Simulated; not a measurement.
## A computed series for AlAs: response to strain

Consider AlAs in the zinc blende structure (space group F-43m, No. 216).

```yaml
crystal:
  lattice:
    - [0.00000, 2.83713, 2.83713]
    - [2.83713, 0.00000, 2.83713]
    - [2.83713, 2.83713, 0.00000]
  atoms:
    - { symbol: As, position: [0.75000, 0.75000, 0.75000] }
    - { symbol: Al, position: [0.00000, 0.00000, 0.00000] }
```

Cartesian axes are those of the cell as printed.

Strains are applied to the cell and any free atomic positions relax; under biaxial strain the out-of-plane vector relaxes too.

Method: DFT with PBEsol, PAW potentials and a 420 eV plane-wave cutoff, scalar-relativistic without spin-orbit coupling, earlier PAW set.

Candidates:
(a) strain tensor (xx, yy, zz, yz, xz, xy) = (+1.44, +0.47, −0.44, +0.48, +0.60, −0.40) %
(b) strain tensor (xx, yy, zz, yz, xz, xy) = (+1.63, +2.45, +0.69, −0.32, +1.10, +1.36) %
(c) biaxial strain −4.64 %, plane normal [111], relaxed out of plane

Notes on the quantities. energy relative to the base: free energy F.

Question: Order them by energy relative to the base, highest first.

Answer: (c) biaxial strain −4.64 %, plane normal [111], relaxed out of plane (+53 meV/atom), (b) strain tensor (xx, yy, zz, yz, xz, xy) = (+1.63, +2.45, +0.69, −0.32, +1.10, +1.36) % (+16 meV/atom), (a) strain tensor (xx, yy, zz, yz, xz, xy) = (+1.44, +0.47, −0.44, +0.48, +0.60, −0.40) % (+2.8 meV/atom)

No phonon test of stability was made.
